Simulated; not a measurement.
## Au: response to strain

Take Au in the fcc (Cu type) structure (space group Fm-3m, No. 225; a = 4.1579 Å; relaxed with 0.1 eV smearing) as the base. Axes: x, y, z lie along the cube axes.

Strains are applied to the cell and any free atomic positions relax; under biaxial strain the out-of-plane vector relaxes too; under stress the whole cell relaxes.

All numbers come from plane-wave PAW DFT at the PBE level (unnamed code 420 eV), no spin-orbit coupling, earlier PAW set.

Notes on the quantities. energy relative to the base: free energy F; pressure: mean of the normal stresses, compression positive.

```tsv
variant	space group	energy relative to the base	pressure
base	Fm-3m (No. 225)	0 meV/atom	0.0 GPa
biaxial strain +2.67 %, plane normal [001], relaxed out of plane	I4/mmm (No. 139)	…	-0.6 GPa
biaxial strain −0.76 %, plane normal [110], relaxed out of plane	Immm (No. 71)	…	0.4 GPa
biaxial strain +2.61 %, plane normal [111], relaxed out of plane	R-3m (No. 166)	+6.9 meV/atom	-1.5 GPa
isotropic strain −1.51 %	Fm-3m (No. 225)	+17 meV/atom	…
isotropic strain +4.17 %	Fm-3m (No. 225)	+100 meV/atom	-11.8 GPa
uniaxial strain ε_xx = +1.12 %	I4/mmm (No. 139)	+1.0 meV/atom	-1.5 GPa
uniaxial strain ε_xx = +5.99 %	I4/mmm (No. 139)	+27 meV/atom	-6.7 GPa
uniaxial strain ε_zz = +0.20 %	I4/mmm (No. 139)	0.0 meV/atom	-0.3 GPa
uniaxial stress, 0.5 GPa compression along x	I4/mmm (No. 139)	+0.7 meV/atom	–
```

Task: What belongs in the blanks?

Result: 
- biaxial strain +2.67 %, plane normal [001], relaxed out of plane, energy relative to the base: +3.0 meV/atom
- biaxial strain −0.76 %, plane normal [110], relaxed out of plane, energy relative to the base: +0.6 meV/atom
- isotropic strain −1.51 %, pressure: 7.3 GPa

Beyond what the load breaks, stability against distortions was not tested.
